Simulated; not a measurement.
Band offsets of NaCl less LiBr at a (110) junction, both in the rock salt type on the lattice of BaO, plain interfaces, from a 7/7 superlattice relaxed at PBE. Every level ran on that geometry; hybrids on coarser meshes.

Values marked by level come from PBE (plane waves to 420 eV, PAW); HSE06 (plane waves to 420 eV, PAW). Geometries and values that name no level are of the first. Scalar-relativistic, without spin–orbit coupling; PBE gaps are too small against experiment. Its k-point mesh 6×4×1, Fermi–Dirac width 0.01 eV. HSE06 ran on meshes of its own (5×4×5, 4×3×1); its edges and gaps are taken over the mesh and over extra points off it, mostly where PBE has its edges.

```json
[
 {"level": "PBE", "valence offset (eV)": "-1.10", "conduction offset (eV)": "-0.87", "alignment": "type II"},
 {"level": "HSE06 edges, PBE line-up", "valence offset (eV)": "…", "conduction offset (eV)": "…", "alignment": "…"},
 {"level": "HSE06", "valence offset (eV)": "…", "conduction offset (eV)": "…", "alignment": "–"}
]
```

**Question.** Fill in the missing entries.

**Answer.** 
- HSE06 edges, PBE line-up, valence offset (eV): -1.25
- HSE06 edges, PBE line-up, conduction offset (eV): -0.86
- HSE06 edges, PBE line-up, alignment: type II
- HSE06, valence offset (eV): -1.28
- HSE06, conduction offset (eV): -0.89

Against the last row, PBE's valence offset differs by +0.18 eV and its conduction offset by +0.02 eV (PBE less that row).
